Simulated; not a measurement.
## Amorphous hafnia (Hf$_{27}$O$_{54}$)

The cell was made by melting and quenching with the CHGNet potential and then relaxed with DFT. O atoms were pushed apart under 1.9 Å during the dynamics, to hinder bonds among them. The hot cell started wider than the set density and was brought back towards it in steps. It is the lowest in DFT energy of 4 quenches. It is a model cell: composition and starting density were chosen by hand, and all elements were melted together. No dispersion term was used.

Methods: PBE, scalar-relativistic without spin-orbit coupling; r2SCAN, scalar-relativistic without spin-orbit coupling; HSE06, scalar-relativistic without spin-orbit coupling. Geometry, pressure, stress and energy are those of the PBE run. Its sampling: a 2×2×2 Γ-centred mesh; Fermi-Dirac width 0.02 eV; no spin polarisation. Other functionals are single points at the zone centre (r2SCAN at 500 eV; exact exchange cut at the cell's faces), free to take moments where seeds were set. At PBE the levels at both edges of the gap are localised (band-tail or defect states), and the nearest spread-out levels lie 4.3 eV apart at the zone centre.

The number of atoms in the cell is 81, the density (volume relaxed, without dispersion) comes out as 8.31 g/cm³ and the volume per atom is 94.7 bohr³. The pressure on a 2×2×2 Γ-centred mesh comes out as -0.2 kbar and the largest force and stress component on that mesh (the relaxation ran on the zone centre alone) is 0.05 eV/Å and 2.1 GPa. The energy relative to HfO2 (P2_1/c) (lowest mix at this level among the phases computed, not always the ambient ones) is 0.208 eV/atom. The gap between localised states on a 2×2×2 Γ-centred mesh (PBE) comes out as 3.62 eV, the gap between localised states at the zone centre (PBE) comes out as 3.66 eV and the gap between localised states at the zone centre (r2SCAN) comes out as 4.10 eV. The gap between localised states at the zone centre (HSE06) comes out as 5.17 eV.

Neighbours within Hf-Hf 3.34 Å, Hf-O 2.76 Å, O-O 1.58 Å count as bonded. Two cations that share two anions don't count as bonded, nor two that share one unless they lie closer than Hf-Hf 3.25 Å.

- Mean coordination of Hf by anions: 6.11 (4 with 5, 17 with 6, 5 with 7, 1 with 8)
- Mean coordination of O: 3.06 (7 with 2, 37 with 3, 10 with 4)
- Mean Hf-O bond: 2.137 Å (spread 0.133 Å, 165 counted)
- Bond angle at Hf: mean 103.0°, spread 29.1°

Its density started from a set value of 8.29 g/cm³. Cooling (nominally 240 K/ps over its main leg) ran many orders faster than in experiment, which tends to leave more defects and strain. Values belong to this one cell and scatter from quench to quench. The volume was free in the relaxation, at fixed shape. Stress components on the final sampling reach 2.1 GPa.
